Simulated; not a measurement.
Consider Au in the fcc (Cu type) structure (space group Fm-3m, No. 225; a = 4.083 Å; relaxed with 0.1 eV smearing). Axes: x, y, z lie along the cube axes.

Computed with PBEsol (PAW, without spin-orbit coupling).

Base values:

```
Quantity                         Value
-----------------------------  -------
Shortest interatomic distance  2.887 Å
```

Modification: uniaxial strain ε_zz = +3.00 %, all other strain components held at zero, atoms relaxed at fixed cell.

### Question
Estimate the effect on the energy relative to the base.

### Answer
The energy increases by 8.7 meV/atom.

### Question
What does the calculation give for the stress after the change?

### Answer
The stress (xx, yy, zz, yz, xz, xy; compression positive) is (-4.4, -4.4, -5.3, 0.0, 0.0, 0.0) GPa.

Whether these cells are dynamically stable was not tested.
